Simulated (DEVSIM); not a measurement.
System: abrupt InP p-n junction, at 350 K.

| layer (left to right) | material | thickness (μm) | Nd (cm⁻³) | Na (cm⁻³) | τn (s) | τp (s) |
|---|---|---|---|---|---|---|
| 1 | InP | 16.0 | - | 6.9e16 | 7.7e-9 | 7.7e-9 |
| 2 | InP | 59.0 | 2.8e15 | - | 7.7e-9 | 7.7e-9 |

Left contact: ohmic. Right contact: ohmic. Voltage is applied to the left contact. Recombination: SRH at mid-gap, radiative. Mobility is μmin + (μ − μmin)/(1 + (N/Nref)^α).

The device is made up for the run: typed textbook-type constants, with dimensions and the other settings drawn at random. Values at 300 K; Nc and Nv go as T^1.5, mobilities as T to minus their exponent, the gap by Varshni's rule with the affinity fixed.

```csv
parameter,InP
gap (eV),1.344
affinity (eV),4.38
permittivity,12.5
Nc (cm⁻³),5.7e17
Nv (cm⁻³),1.1e19
μn (cm²/Vs),5200
μp (cm²/Vs),170
"μn,min",400
"μp,min",10
"Nref,n",3e17
"Nref,p",4.9e17
αn,0.47
αp,0.62
T exponent of μn,2
T exponent of μp,2
B (cm³/s),1.2e-10
Varshni α (eV/K),0.000363
Varshni β (K),162
```

DEVSIM, 1D drift-diffusion, Boltzmann statistics, complete ionisation; no tunnelling, impact ionisation, image-force lowering or self-heating.

The minority lifetime in layer 2 was swept, all else fixed.

```tsv
minority lifetime in layer 2 (s)	dark forward voltage at 1 A/cm² (V)	dark forward voltage at 100 A/cm² (V)
2.3e-10	0.785	1.446
7.7e-10	0.800	1.444
2.3e-9	0.816	1.441
7.7e-9	0.833	1.431
2.3e-8	0.847	1.411
7.7e-8	0.861	1.367
2.3e-7	0.870	1.305
```

From the first row to the last the dark forward voltage at 1 A/cm² goes from 0.785 to 0.870. From the first row to the last the dark forward voltage at 100 A/cm² goes from 1.446 to 1.305.
